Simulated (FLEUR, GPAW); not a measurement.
A FLEUR input for a self-consistent single point of a sheet of ZrSe2 (3 atoms in the cell) (DFT, PBE, all-electron FLAPW (FLEUR, film geometry), scalar-relativistic valence):

Input of the input generator:

```
ZrSe2
&input film=t /
6.9201740564 0.0000007668 0.0000000000
-3.4600876922 5.9930461480 0.0000000000
0.0000000000 0.0000000000 14.8578948030 11.8578948030
1.0
1.0 1.0 1.0

3
40 0.0000000000 0.0000000000 0.0000000000
34 0.3333333333 0.6666666667 2.9289474015
34 0.6666666667 0.3333333333 -2.9289474015

&comp jspins=1 /
&kpt div1=7 div2=7 div3=1 /
&end /
```

```xml
<?xml version="1.0" encoding="UTF-8" standalone="no"?>
<fleurInput fleurInputVersion="0.39">
   <comment>
      ZrSe2                                                                                               
   </comment>
   <calculationSetup>
      <cutoffs Kmax="3.6" Gmax="10.8" GmaxXC="10.8" numbands="0"/>
      <scfLoop itmax="100" minDistance="0.00001" maxIterBroyd="25" imix="Anderson" alpha="0.05" precondParam="0.8" spinf="2.0"/>
      <coreElectrons ctail="T" frcor="F" kcrel="0" coretail_lmax="0"/>
      <xcFunctional name="pbe" relativisticCorrections="F"/>
      <magnetism jspins="1"/>
      <soc l_soc="F" theta="0.0" phi="0.0" spav="F"/>
      <expertModes spex="0" secvar="F"/>
      <geometryOptimization l_f="T" forcealpha="1.0" forcemix="BFGS" epsdisp="0.00001" epsforce="0.00001"/>
      <ldaU l_linMix="F" mixParam="0.05" spinf="1.0"/>
   </calculationSetup>
   <cell>
      <bzIntegration valenceElectrons="44.0" mode="gauss" fermiSmearingEnergy="0.00499791">
         <kPointListSelection listName="default-1"/>
         <!-- k-points included here -->
         <xi:include xmlns:xi="http://www.w3.org/2001/XInclude" href="kpts.xml"> </xi:include>
      </bzIntegration>
      <!-- symmetry operations included here -->
      <xi:include xmlns:xi="http://www.w3.org/2001/XInclude" href="sym.xml"> </xi:include>
      <filmLattice scale="1.0" dVac="11.7600" dTilda="14.2600">
         <bravaisMatrixFilm>
            <row-1>    6.9201740563999996     0.0000007668000000</row-1>
            <row-2>   -3.4600876922000001     5.9930461480000004</row-2>
         </bravaisMatrixFilm>
         <vacuumEnergyParameters vacuum="1" spinUp="-.25" spinDown="-.25"/>
      </filmLattice>
   </cell>
   <atomSpecies>
      <species name="Zirconium (Zr)" element="Zr" atomicNumber="40">
         <mtSphere radius="2.23" gridPoints="787" logIncrement="0.016"/>
         <atomicCutoffs lmax="8" lnonsphr="6"/>
         <electronConfig flipSpins="F">
            <coreConfig>(1s1/2) (2s1/2) (2p1/2) (2p3/2) (3s1/2) (3p1/2) (3p3/2) (3d3/2) (3d5/2)</coreConfig>
            <valenceConfig>(4s1/2) (4p1/2) (4p3/2) (5s1/2) (4d3/2) (4d5/2)</valenceConfig>
            <stateOccupation state="(4d3/2)" spinUp="0.4" spinDown="0.4"/>
            <stateOccupation state="(4d5/2)" spinUp="0.6" spinDown="0.6"/>
         </electronConfig>
         <energyParameters s="5" p="5" d="4" f="4"/>
         <lo type="SCLO" l="0" n="4" eDeriv="0"/>
         <lo type="SCLO" l="1" n="4" eDeriv="0"/>
      </species>
      <species name="Selenium (Se)" element="Se" atomicNumber="34">
         <mtSphere radius="2.23" gridPoints="787" logIncrement="0.016"/>
         <atomicCutoffs lmax="8" lnonsphr="6"/>
         <electronConfig flipSpins="F">
            <coreConfig>(1s1/2) (2s1/2) (2p1/2) (2p3/2) (3s1/2) (3p1/2) (3p3/2)</coreConfig>
            <valenceConfig>(4s1/2) (3d3/2) (3d5/2) (4p1/2) (4p3/2)</valenceConfig>
            <stateOccupation state="(4p1/2)" spinUp="0.6666666666667" spinDown="0.6666666666667"/>
            <stateOccupation state="(4p3/2)" spinUp="1.3333333333333" spinDown="1.3333333333333"/>
         </electronConfig>
         <energyParameters s="4" p="4" d="3" f="4"/>
         <lo type="HELO" l="2" n="4" eDeriv="0"/>
      </species>
   </atomSpecies>
   <atomGroups>
      <atomGroup species="Zirconium (Zr)">
         <filmPos label="                   1">.0000000000 .0000000000 .0000000000</filmPos>
         <force calculate="T" relaxXYZ="TTT"/>
      </atomGroup>
      <atomGroup species="Selenium (Se)">
         <filmPos label="                   2">1.000/3.000 -1.000/3.000 2.9289474015</filmPos>
         <filmPos label="                   3">-1.000/3.000 1.000/3.000 -2.9289474015</filmPos>
         <force calculate="T" relaxXYZ="TTT"/>
      </atomGroup>
   </atomGroups>
   <output dos="F" band="F" slice="F">
      <checks vchk="F" cdinf="F"/>
      <bandDOS minEnergy="-.5*Htr" maxEnergy="0.5*Htr" sigma="0.015" storeEVData="T"/>
      <vacuumDOS vacdos="F" integ="F" star="F" nstars="0" locx1="0.0" locy1="0.0" locx2="0.0" locy2="0.0" nstm="0" tworkf="0.0"/>
      <unfoldingBand unfoldBand="F" supercellX="1" supercellY="1" supercellZ="1"/>
      <plotting iplot="0" polar="F">
         <plot TwoD="T" vec1="  1.0  0.0  0.0" vec2="  0.0  1.0  0.0" vec3="  0.0  0.0  1.0" zero="  0.0  0.0 -0.5" file="plot"/>
      </plotting>
      <chargeDensitySlicing numkpt="0" minEigenval="0.0" maxEigenval="0.0" nnne="0" pallst="F"/>
      <specialOutput eonly="F"/>
      <magneticCircularDichroism mcd="F" energyLo="-10.0" energyUp="0.0"/>
   </output>
  <!-- We include the file relax.xml here to enable relaxations (see documentation) -->
  <xi:include xmlns:xi="http://www.w3.org/2001/XInclude" href="relax.xml"> <xi:fallback/> </xi:include>
</fleurInput>
```

Problem. Write the same calculation as an input for GPAW.

Solution. This is the input that was run; spellings and numerical settings could be chosen otherwise.

```python
from ase import Atoms
from ase.units import GPa
from gpaw import GPAW, PW

atoms = Atoms(['Zr', 'Se', 'Se'],
              cell=[[3.661998, 0.000000, 0.000000],
                    [-1.831000, 3.171384, 0.000000],
                    [0.000000, 0.000000, 17.099870]],
              scaled_positions=[[0.000000, 0.000000, 0.500000],
                                [0.333333, 0.666667, 0.590640],
                                [0.666667, 0.333333, 0.409360]],
              pbc=True)

calc = GPAW(mode=PW(550),
            xc='PBE',
            kpts=(7, 7, 1),
            occupations={'name': 'methfessel-paxton', 'width': 0.136, 'order': 0},
            nbands=-7,
            convergence={'density': 1e-05},
            symmetry={'symmorphic': False, 'tolerance': 0.0005},
            maxiter=100)

atoms.calc = calc

energy = atoms.get_potential_energy()
print('Energy (eV):', round(energy, 6))
forces = atoms.get_forces()
print('Forces (eV/Ang):')
print(forces.round(5))
stress = atoms.get_stress()
print('Stress (GPa, Voigt):', (stress / GPa).round(4))
```

Basis settings and potentials, where a program has them, do not carry over. This input uses DFT PBE, plane waves, GPAW PAW datasets PBE (gpaw-data 1.0.1).

The starting cell was generated: these elements placed on a structure prototype, without a prior relaxation; it need not be a known phase or ordering of this composition. Its lattice was rescaled in the plane by a random factor within 2.5 % of one. For this run, on top of that: lattice scaled in the plane by 0.98.
